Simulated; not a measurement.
Start of a relaxation of (Ga,In)As alloy cell GaIn3As4 (zinc blende start), prepared with a machine-learned potential:

```yaml
crystal:
  lattice:
    - [0.00028, 6.08538, 6.08513]
    - [6.08538, 0.00028, 6.08513]
    - [6.08565, 6.08565, 0.00000]
  atoms:
    - { symbol: In, position: [0.99960, 0.99960, 0.99570] }
    - { symbol: In, position: [0.99960, 0.99960, 0.50509] }
    - { symbol: In, position: [0.00295, 0.50295, 0.99705] }
    - { symbol: Ga, position: [0.99805, 0.49805, 0.50195] }
    - { symbol: In, position: [0.50295, 0.00295, 0.99705] }
    - { symbol: Ga, position: [0.49805, 0.99805, 0.50195] }
    - { symbol: In, position: [0.49960, 0.49960, 0.99571] }
    - { symbol: In, position: [0.49960, 0.49960, 0.50509] }
    - { symbol: As, position: [0.12464, 0.12464, 0.12536] }
    - { symbol: As, position: [0.13761, 0.13761, 0.61239] }
    - { symbol: As, position: [0.11877, 0.61877, 0.14460] }
    - { symbol: As, position: [0.11877, 0.61877, 0.61785] }
    - { symbol: As, position: [0.61877, 0.11877, 0.14460] }
    - { symbol: As, position: [0.61877, 0.11877, 0.61785] }
    - { symbol: As, position: [0.62464, 0.62464, 0.12536] }
    - { symbol: As, position: [0.63761, 0.63761, 0.61239] }
```

These are PBE (plane waves to 420 eV, PAW) values and carry that method's errors. Scalar-relativistic, without spin–orbit coupling. Its k-point mesh 4×4×4, Fermi–Dirac width 0.01 eV.

Held fixed: nothing of the cell; free forces relaxed under 0.03 eV/Å.

Q: What does it relax into, and how much energy is released?

A: The energy falls by 0.066 eV, and the end has space group Amm2, which the start had and the run cannot lower.

```yaml
crystal:
  lattice:
    - [0.00328, 6.07424, 6.08975]
    - [6.07424, 0.00328, 6.08975]
    - [6.07752, 6.07752, 0.00000]
  atoms:
    - { symbol: In, position: [0.99983, 0.99983, 0.99971] }
    - { symbol: In, position: [0.99983, 0.99983, 0.50063] }
    - { symbol: In, position: [0.00093, 0.50093, 0.99907] }
    - { symbol: Ga, position: [0.99998, 0.49998, 0.50002] }
    - { symbol: In, position: [0.50093, 0.00093, 0.99907] }
    - { symbol: Ga, position: [0.49998, 0.99998, 0.50002] }
    - { symbol: In, position: [0.49983, 0.49983, 0.99971] }
    - { symbol: In, position: [0.49983, 0.49983, 0.50063] }
    - { symbol: As, position: [0.12525, 0.12525, 0.12475] }
    - { symbol: As, position: [0.13427, 0.13427, 0.61573] }
    - { symbol: As, position: [0.11995, 0.61995, 0.14030] }
    - { symbol: As, position: [0.11995, 0.61995, 0.61980] }
    - { symbol: As, position: [0.61995, 0.11995, 0.14030] }
    - { symbol: As, position: [0.61995, 0.11995, 0.61980] }
    - { symbol: As, position: [0.62525, 0.62525, 0.12475] }
    - { symbol: As, position: [0.63427, 0.63427, 0.61573] }
```
